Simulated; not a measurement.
## ZrSiS: response to strain

Take ZrSiS in the PbFCl type structure (space group P4/nmm, No. 129; a = 3.516 Å, c = 8.030 Å; a model cell) as the base.

Strains are applied to the cell and any free atomic positions relax.

All numbers come from an electronic-structure code, PBE-D3(BJ), PAW, cutoff 420 eV, spin-orbit coupling left out.

Notes on the quantities. pressure: mean of the normal stresses, compression positive.

```
isotropic strain (%)  pressure (GPa)
--------------------  --------------
-4.72                           27.7
-2.07                           10.1
-1.13                              ?
0                                0.0
1.45                            -5.5
```

Q: Fit P = P₀ − Bδ + Cδ² with δ = (1 + ε)³ − 1 to the rows shown and predict the withheld row.

A: Least squares on the printed values gives P₀ = -0.1 GPa, B = 141 GPa (at held cell shape), C = 481 GPa (largest residual 0.1 GPa); this predicts 5.1 GPa, and the run gives 5.1 GPa, in agreement.

Stability against distortions was not tested. The final runs are not spin-polarised.
